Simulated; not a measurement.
Terminations of the (100) face of zinc-blende CdS (a metastable polymorph) against the chemical potential of S. Δμ(S) runs from -1.33 eV (Cd-rich) to 0 (S-rich), a span set by the bulk's formation energy; reservoirs: hcp Cd, ⅛ S8(g). Values are surface energies in J/m², without vibrational terms. Labels give the top and bottom planes; other terminations than these are not in the comparison. Both slabs are relaxed 1×1 cells, so reconstructions with larger cells (dimers, ordered vacancies), which can lower the energy of such polar faces, are left out. The S-terminated slab is spin-polarised, with about 2 μB per cell.

Computed with PBE (plane waves to 420 eV, PAW).

Terminations: S / S (excess 1 S); Cd / Cd (excess 1 Cd).

**Question.** Which termination is lowest at each limit, and at what surface energy?

**Answer.** Cd-rich: Cd / Cd (excess 1 Cd), 1.11 J/m²; S-rich: S / S (excess 1 S), 1.34 J/m².
